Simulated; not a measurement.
**Several settings converged on a (100) slab of TiO2 (cut from a parent of space group no. 136; 12 atoms in the cell)**

```xyz
12
Lattice="4.5762 0.0000 0.0000 0.0000 2.9511 0.0000 0.0000 0.0000 22.6490" Properties=species:S:1:pos:R:3 pbc="T T T"
Ti     0.0000     0.0000    10.1804
Ti     2.2881     1.4756     7.8923
O      1.3958     0.0000     7.0000
O      0.8924     1.4756     9.2881
O      3.6839     1.4756    11.0728
O      3.1805     0.0000     8.7847
Ti     0.0000     0.0000    14.7567
Ti     2.2881     1.4756    12.4685
O      1.3958     0.0000    11.5762
O      0.8924     1.4756    13.8643
O      3.6839     1.4756    15.6490
O      3.1805     0.0000    13.3609
```

Base method: PBE (plane waves, PAW).

Base settings: basis.ecutwfc = 420 eV; kpoints.mp_grid.grid = 4 7 1; hamiltonian.xc = pbe; hamiltonian.pseudopotentials = {kind: paw} (the program's default PAW files); scf.occupations.method = fermi_dirac; scf.occupations.width = 0.05 eV.

The count of work is k-points × plane waves × bands × iterations; it is no time. 

**The vacuum**

The mesh stays at the base's, so the ladder's end is converged at best in this setting alone.

Only quantities that move along the ladder and can be compared are tabulated.

```csv
vacuum between outermost atoms (Å),free energy less the last step's (meV/atom),largest difference of a force vector from the last step's (eV/Å),gap on the mesh (eV),count of work / last
3.0,-7.65,0.111,2.298,0.34
4.0,-1.85,0.024,2.327,0.36
5.0,-0.43,0.006,2.318,0.39
6.0,-0.12,0.002,2.316,0.42
7.0,0.01,0.000,2.315,0.45
8.0,-0.04,0.000,2.315,0.48
10.0,0.00,0.000,2.315,0.48
12.0,0.01,0.000,2.315,0.54
14.0,0.00,0.000,2.315,0.59
17.0,0.02,0.000,2.315,0.67
20.0,0.03,0.000,2.315,0.74
25.0,0.05,0.000,2.315,0.87
30.0,0.00,0.000,2.315,1.0
```

Smallest vacuum between outermost atoms (Å) that holds the gap on the mesh within 0.01 eV of the last step, with all finer ones: 5.0, at 0.39 of the last step's count of work; the step before is off by 0.012 eV.

Smallest vacuum between outermost atoms (Å) that holds the forces within 0.02 eV/Å of the last step, with all finer ones: 5.0, at 0.39 of the last step's count of work; the step before is off by 0.024 eV/Å.

Smallest vacuum between outermost atoms (Å) that holds the free energy within 2 meV/atom of the last step, with all finer ones: 4.0, at 0.36 of the last step's count of work; the step before is off by 7.6 meV/atom.

**The plane-wave cutoff**

The mesh stays at the base's, so the ladder's end is converged at best in this setting alone.

Only quantities that move along the ladder and can be compared are tabulated.

```tsv
basis.ecutwfc	free energy less the last step's (meV/atom)	largest difference of a force vector from the last step's (eV/Å)	gap on the mesh (eV)	count of work / last
210 eV	4369.87	0.481	2.311	0.16
250 eV	1504.24	0.569	2.320	0.18
295 eV	423.96	0.182	2.294	0.23
355 eV	57.24	0.021	2.310	0.28
420 eV	4.79	0.001	2.315	0.35
505 eV	1.02	0.001	2.315	0.47
630 eV	0.34	0.000	2.315	0.65
840 eV	0.00	0.000	2.315	1.0
```

Coarsest basis.ecutwfc that holds the forces within 0.01 eV/Å of the last step, with all finer ones: 420 eV, at 0.35 of the last step's count of work; the step before is off by 0.021 eV/Å.

Coarsest basis.ecutwfc that holds the gap on the mesh within 0.01 eV of the last step, with all finer ones: 355 eV, at 0.28 of the last step's count of work; the step before is off by 0.020 eV.

Coarsest basis.ecutwfc that holds the free energy within 2 meV/atom of the last step, with all finer ones: 505 eV; the step before is off by 4.8 meV/atom.

On the base run: the starting cell has typed, rounded lattice constants, without a prior relaxation at this level. The slab is cut from that crystal, and its faces are unrelaxed. Its lattice was rescaled by up to half a per cent. Spin polarisation is off, though cut faces can carry moments; a gap of a slab can lie between surface states. In the base run, forces exceed 1 eV/Å.

Keys are those of the program.
